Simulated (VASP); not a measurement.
GaP: band gap against strain

GaP (zinc blende, F-43m, 19.574 Å³/atom and stress up to 0.16 GPa in the relaxed cell, cube axes along x, y and z) under a strain ε along a cube axis (axis z), the other axes held. LDA in VASP (plane waves, PAW), 480 eV, 10×10×10 Γ-centred mesh, Gaussian smearing 0.05 eV; ions are relaxed, or left where forces stay under 0.02 eV/Å, within the symmetry of each cell. Gaps are the smallest on the run's k-mesh, which can miss an edge that lies off it, without spin-orbit coupling; in all rows the valence edge lies at Γ and the conduction edge at about 0.9 Å⁻¹ from Γ.

Here s stands for strain and Eg for gap.

```csv
strain (%),gap (eV)
-3.00,?
-1.50,1.22
-1.00,1.28
-0.50,1.34
0.00,1.40
```

Fit Eg of the 4 rows that show it with a straight line. Means: s -0.75000, Eg 1.310. About the means, the sum of products is 0.15000 and the sum of squares of s is 1.2500; the slope is their ratio. Least squares gives Eg = 1.400 + 0.1200·s. Residuals (row less fit): 0.000, 0.000, 0.000, 0.000; standard error 0.000 (degrees of freedom: 2). Over these rows the gap moves by about 12 eV per unit strain; the rounding of the gaps, not the scatter, limits this slope.

Question: Estimate the missing Eg (s = -3.00); what did the run itself give?

Answer: Eg = 1.400 + 0.1200 × (-3.0) = 1.040 eV. The calculation gives 1.04 eV, which the fit meets to the printed digits. The row lies outside the fitted rows, so this is an extrapolation. The scatter of the fitted rows lies at the last printed digit.

Rows are the converged runs of the series near zero and its far end; series whose fitted rows scatter by over a few per cent of the range, as at a crossing or softening among them, aren't shown in this form, nor equations of state whose B0' disagrees with the runs' pressures. Most that stay on the fit to the last digits aren't either.
